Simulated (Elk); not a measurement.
```
YbZn
1.0
    3.59371     0.00000     0.00000
    0.00000     3.59371     0.00000
    0.00000     0.00000     3.59371
Yb Zn
1 1
Direct
  0.00000   0.00000   0.01391
  0.50000   0.50000   0.50000
```

Level of theory: Elk with PBEsol, all-electron FP-LAPW, Elk's shipped species files, APW+lo basis with extra local orbitals.

The set-up and first iterations of an Elk log for YbZn (P4mm, 2 atoms in the cell):

```
│ Elk code version 10.2.4 │

All units are atomic (Hartree, Bohr, etc.)

│ Ground-state run starting from atomic densities │

Lattice vectors :
   6.791129561       0.000000000       0.000000000
   0.000000000       6.791129561       0.000000000
   0.000000000       0.000000000       6.791129561

Unit cell volume      :    313.2030972
Brillouin zone volume :   0.7919788012

Muffin-tin inner radius fraction :   0.1000000000E-01

Nuclei treated as point charges

Species :    1 (Yb)
 parameters loaded from : Yb.in
 name : ytterbium
 nuclear charge    :   -70.00000000
 electronic charge :    70.00000000
 atomic mass :    315432.6234
 muffin-tin radius :    2.800000000
 number of radial points in muffin-tin :    697
 atomic positions (lattice), magnetic fields (Cartesian) :
   1 :   0.00000000  0.00000000  0.00000000    0.00000000  0.00000000  0.00000000

Species :    2 (Zn)
 parameters loaded from : Zn.in
 name : zinc
   [... lines left out ...]
 using average radius
Maximum |G+k| for APW functions       :    3.076923077
Maximum (1/2)|G+k|²                   :    4.733727811
Maximum |G| for potential and density :    16.00000000
 potential will be trimmed for |G| > 2 gkmax
Constant for pseudocharge density :   11
Radial integration step length :    4

G-vector grid sizes :     35    35    35
Number of G-vectors :    21823

Maximum angular momentum used for
 APW functions                      :    8
 outer part of muffin-tin           :    6
 inner part of muffin-tin           :    3

Total nuclear charge    :   -100.0000000
Total core charge       :    58.00000000
Total valence charge    :    42.00000000
Total excess charge     :    0.000000000
Total electronic charge :    100.0000000

Effective Wigner radius, rₛ :   0.9076376017

Number of empty states         :    8
Total number of valence states :   29
Total number of core states    :   58

Conduction state local-orbitals added automatically
Total number of local-orbitals :  178

Exchange-correlation functional :     22     0     0
 PBEsol, Phys. Rev. Lett. 100, 136406 (2008)
 gradient requirement :    1
 generalised gradient approximation (GGA)

Smearing type :    3
 Fermi-Dirac
Smearing width :   0.3674930000E-02
Effective electronic temperature (K) :    1160.451112

Mixing type :    3
 Broyden mixing, J. Phys. A: Math. Gen. 17, L317 (1984)

Kohn-Sham potential initialised from atomic data
│ Self-consistent loop started │
│ Loop number : 1 │
 total energy                :     -15661.5050312
│ Loop number : 2 │
 total energy                :     -15712.3510148
RMS change in Kohn-Sham potential (target) :    1.464477253     (  0.3700000000E-15)
Absolute change in total energy (target)   :    50.84598358     (  0.3700000000E-13)
│ Loop number : 3 │
 total energy                :     -15834.7195352
RMS change in Kohn-Sham potential (target) :   0.3332379900     (  0.3700000000E-15)
Absolute change in total energy (target)   :    135.0800163     (  0.3700000000E-13)
│ Loop number : 4 │
 total energy                :     -15875.2458181
RMS change in Kohn-Sham potential (target) :   0.7439544907E-01 (  0.3700000000E-15)
Absolute change in total energy (target)   :    74.29628695     (  0.3700000000E-13)
│ Loop number : 5 │
 total energy                :     -15878.2625977
RMS change in Kohn-Sham potential (target) :   0.9721519204E-01 (  0.3700000000E-15)
Absolute change in total energy (target)   :    21.59085143     (  0.3700000000E-13)
│ Loop number : 6 │
 total energy                :     -15875.5593326
RMS change in Kohn-Sham potential (target) :   0.8626751175E-01 (  0.3700000000E-15)
Absolute change in total energy (target)   :    2.694447712     (  0.3700000000E-13)
│ Loop number : 7 │
 total energy                :     -15870.6341231
RMS change in Kohn-Sham potential (target) :   0.3627005677E-01 (  0.3700000000E-15)
   [... lines left out ...]
```

Problem. Will this run converge, and how will it end?

Solution. The run ended unconverged after 200 iterations. The targets are tighter than double-precision rounding allows for a total energy this large, so they can't be met. The total energy itself has settled: late in the run it changes only in the last printed digit. The log goes on:

```
Absolute change in total energy (target)   :   0.1871921995E-06 (  0.3700000000E-13)
│ Loop number : 134 │
 total energy                :     -15866.3877836
   [... lines left out ...]
RMS change in Kohn-Sham potential (target) :   0.2750270294E-08 (  0.3700000000E-15)
Absolute change in total energy (target)   :   0.1653570507E-06 (  0.3700000000E-13)
│ Loop number : 198 │
 total energy                :     -15866.3877836
RMS change in Kohn-Sham potential (target) :   0.2901630611E-08 (  0.3700000000E-15)
Absolute change in total energy (target)   :   0.1308599167E-06 (  0.3700000000E-13)
│ Loop number : 199 │
 total energy                :     -15866.3877834
RMS change in Kohn-Sham potential (target) :   0.2430485129E-08 (  0.3700000000E-15)
Absolute change in total energy (target)   :   0.1973985491E-06 (  0.3700000000E-13)
│ Loop number : 200 │
Reached self-consistent loops maximum

Energies :
 Fermi                       :     0.215460628327
 total energy                :     -15866.3877836

Density of states at Fermi energy :    68.51881846
 (states/Hartree/unit cell)

Estimated indirect band gap :   0.6946702815E-02
 from k-point     15 to k-point     11
Estimated direct band gap   :   0.1617261650E-01
 at k-point      6

Charges :
 core                        :    58.00000000
 valence                     :    42.00000000
 interstitial                :    2.772004392
 muffin-tins (core leakage)
  species :    1 (Yb)
   atom    1                 :    68.33267712     (  0.1102229511E-05)
  species :    2 (Zn)
   atom    1                 :    28.89531848     (  0.8245214791E-04)
 total in muffin-tins        :    97.22799561
 total calculated charge     :    99.98764023
 total charge                :    100.0000000
 error                       :   0.1235977471E-01

│ Self-consistent loop stopped │
```

The starting cell comes from a database of computed structures (which also holds hypothetical and non-ambient phases and stackings), without a prior relaxation at this level. Its lattice was rescaled by up to half a per cent. One atom was moved a little off its site on purpose. Spin-orbit coupling is off. YbZn is a metal: the band gaps in the log are only spacings between levels at the few k-points of the coarse mesh. Values depend on the basis (sphere radii, cutoffs, local orbitals), which need not be converged.

The run was DFT, PBEsol, all-electron FP-LAPW, Elk's shipped species files, APW+lo basis with extra local orbitals. Main settings of its input:

- xctype: 22
- rgkmax: 8
- stype: 3
- swidth: 0.00367493 Ha
- ngridk: 4 4 4
- gmaxvr: 16 1/bohr
- nxlo: 2
- lorbcnd: true
- lmaxi: 3
- epspot: 3.7e-16 Ha
- epsengy: 3.7e-14 Ha
